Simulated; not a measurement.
Consider CuI in the zinc blende structure (space group F-43m, No. 216; a = 6.079 Å). Axes: x, y, z lie along the cube axes.

(Cell as relaxed with PBE.)

Levels (PAW): PBE (420 eV, no spin-orbit coupling); r2SCAN (500 eV, scalar-relativistic without spin-orbit coupling).

Each level relaxes its own structure.

| base | PBE | r2SCAN |
|---|---|---|
| volume per atom | 28.09 Å³ | 27.31 Å³ |
| lattice parameter a | 6.079 Å | 6.023 Å |
| band gap | 1.10 eV | 1.67 eV |

Modification: a free-standing slab of 2 layers (4 atoms, 2 a layer) is cut normal to [110], with 15 Å of vacuum and the in-plane cell held at bulk.

```tsv
quantity	PBE	r2SCAN
band gap	1.91 eV	(withheld)
shift of the gap caused by the change	+0.81 eV	(withheld)
valence-band top at Γ (three highest levels, from the VBM)	0.00, -0.78, -1.15 eV	(withheld)
excess energy per area of both faces (slab less bulk energy over the cell's area: twice a surface energy)	0.13 J/m²	(withheld)
```

Q: What does r2SCAN give?

A: 
- band gap, r2SCAN: 2.35 eV
- shift of the gap caused by the change, r2SCAN: +0.68 eV
- valence-band top at Γ (three highest levels, from the VBM), r2SCAN: 0.00, -0.84, -1.21 eV
- excess energy per area of both faces (slab less bulk energy over the cell's area: twice a surface energy), r2SCAN: 0.28 J/m²

PBE's band gap lies 0.44 eV below r2SCAN's; PBE's shift of the gap caused by the change lies 0.13 eV above r2SCAN's; PBE's excess energy per area of both faces lies 0.15 J/m² below r2SCAN's. Neither level is exact; r2SCAN is the comparison here, not a measurement.

Slab and bulk use different k-meshes, which limits the precision of the excess energy. With I present, leaving out spin-orbit coupling can change the band edges. Stability against distortions was not tested. The final runs are not spin-polarised.
